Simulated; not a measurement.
Surface energy of the (210) surface of rock-salt AgCl in its 1x1 cell (cut with top plane Ag + Cl, bottom plane Ag + Cl), outermost plane spacing 1.25 Å in the ideal cut, worked from total energies, which count from the potentials' own zero.

These are PBE (plane waves to 420 eV, PAW) values and carry that method's errors.

Model: 20-atom slab, Ag10Cl10, 11.3 Å thick at the start, 5x4x1 mesh, Fermi-Dirac 0.025 eV, dipole correction, all atoms relaxed; held to the part of the start's symmetry that mesh and held atoms allow; no spin, no spin-orbit, no U.

| quantity | value |
|---|---|
| slab, Ag10Cl10 | -86708.1948 eV |
| bulk cell, AgCl, on the slab's in-plane mesh | -8670.8986 eV |
| area of one face | 35.187 Å² |

### Question
What surface energy follows, as the mean over the slab's two faces?

### Answer
the slab holds N = 10 bulk cells, so E(slab) − N·E(bulk) = 0.791 eV. Divided by 2A = 70.37 Å² this is 11.2 meV/Å², and with 1 eV/Å² = 16.02 J/m², γ = 0.18 J/m².
